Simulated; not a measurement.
(InP)15/(MgSe)1 zinc blende (110) superlattice on InP (MgSe held in this type, which need not be the stable form)

A (110) superlattice of 15 layers of InP and 1 of MgSe (both in the zinc blende type), in-plane lattice that of InP; the cell holds In15P15Mg1Se1 (MgSe held in this type, which need not be the stable form).

Computed with PBE (plane waves to 420 eV, PAW). No spin–orbit coupling; PBE gaps are too small against experiment. Its k-point mesh 6×4×1, Fermi–Dirac width 0.01 eV.

```
Quantity                                                                                           Value
-----------------------------------------------------------------------  -------------------------------
period                                                                                           33.79 Å
in-plane lattice vector                                                                          4.215 Å
strain of bulk MgSe held on this lattice, in plane and along the normal  -0.58 and -0.66 %, then +0.57 %
PBE gap of the superlattice over the mesh and listed points off it                               0.50 eV
```

```yaml
crystal:
  lattice:
    - [4.21475, 0.00000, 0.00000]
    - [0.00000, 5.95575, 0.00000]
    - [0.00000, 0.00000, 33.79071]
  atoms:
    - { symbol: In, position: [0.00000, 0.01632, 0.00394] }
    - { symbol: P, position: [0.50000, 0.25793, 0.99922] }
    - { symbol: In, position: [0.50000, 0.49627, 0.06251] }
    - { symbol: P, position: [0.00000, 0.74662, 0.06323] }
    - { symbol: In, position: [0.00000, 0.99848, 0.12553] }
    - { symbol: P, position: [0.50000, 0.24876, 0.12532] }
    - { symbol: In, position: [0.50000, 0.49808, 0.18772] }
    - { symbol: P, position: [0.00000, 0.74808, 0.18780] }
    - { symbol: In, position: [0.00000, 0.99829, 0.25014] }
    - { symbol: P, position: [0.50000, 0.24823, 0.25011] }
    - { symbol: In, position: [0.50000, 0.49817, 0.31248] }
    - { symbol: P, position: [0.00000, 0.74814, 0.31248] }
    - { symbol: In, position: [0.00000, 0.99818, 0.37483] }
    - { symbol: P, position: [0.50000, 0.24814, 0.37483] }
    - { symbol: In, position: [0.50000, 0.49816, 0.43719] }
    - { symbol: P, position: [0.00000, 0.74813, 0.43719] }
    - { symbol: In, position: [0.00000, 0.99818, 0.49954] }
    - { symbol: P, position: [0.50000, 0.24814, 0.49954] }
    - { symbol: In, position: [0.50000, 0.49817, 0.56190] }
    - { symbol: P, position: [0.00000, 0.74814, 0.56190] }
    - { symbol: In, position: [0.00000, 0.99829, 0.62424] }
    - { symbol: P, position: [0.50000, 0.24823, 0.62426] }
    - { symbol: In, position: [0.50000, 0.49808, 0.68666] }
    - { symbol: P, position: [0.00000, 0.74808, 0.68658] }
    - { symbol: In, position: [0.00000, 0.99848, 0.74884] }
    - { symbol: P, position: [0.50000, 0.24876, 0.74905] }
    - { symbol: In, position: [0.50000, 0.49627, 0.81187] }
    - { symbol: P, position: [0.00000, 0.74662, 0.81115] }
    - { symbol: In, position: [0.00000, 0.01632, 0.87044] }
    - { symbol: P, position: [0.50000, 0.25793, 0.87516] }
    - { symbol: Mg, position: [0.50000, 0.49727, 0.93719] }
    - { symbol: Se, position: [0.00000, 0.75703, 0.93719] }
```
